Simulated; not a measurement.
This concerns the formation energy of SiS2 (Ibam) from the elements. Reaction: 2 S (Fddd) + Si (diamond) → SiS2 (Ibam). Negative: the products are lower in energy. The value is per atom of the solid.

SiS2 (Ibam), 6 atoms in the cell. Conventional cell: a = 5.413 Å, b = 9.549 Å, c = 5.528 Å, α = 90.00°, β = 90.00°, γ = 90.00°.

Setting: static, neutral cells (PAW) whose structures rest at the PBE+D3(BJ) level. The program runs with its default PAW set. Other levels take these structures. HSE06 runs on coarser k-point meshes, mended by the PBE difference between the two meshes. The lattices are those relaxed with PBE+D3(BJ), so at other levels the solids can be strained, which adds to the spread. Larger cells are relaxed from a start prepared with the learned potential CHGNet, on a coarser mesh till forces fall under 0.03 eV/Å, which some starts already meet. A dispersion term (D3(BJ), or D4 for r2SCAN) was computed beside these levels and is taken off wherever the name lacks it.

Measured enthalpy at 298 K, from tabulated formation enthalpies: -0.88 eV/atom (as tabulated in Zhang and co-workers, 2018, doi:10.1038/s41524-018-0065-z, where sources disagree). It holds thermal and zero-point parts that the computed values lack, which would shift all levels alike, taken here as about 0.04 eV/atom at most.

Question: Give the error of each level (PBE, LDA, PBEsol, RPBE, r2SCAN, HSE06) against measurement.

Answer: 
| Level | computed (eV/atom) | computed less measured |
|---|---|---|
| r2SCAN | -0.76 | 0.12 |
| HSE06 | -0.76 | 0.12 |
| RPBE | -0.69 | 0.19 |
| PBE | -0.68 | 0.20 |
| LDA | -0.66 | 0.22 |
| PBEsol | -0.66 | 0.22 |

r2SCAN comes closest as the numbers stand, but a common shift within 0.04 eV/atom could hand that to HSE06; PBEsol misses by 0.22 eV/atom. Every level misses by several times the thermal parts, so another phase or electronic state, or a fault of the measured row, is possible.
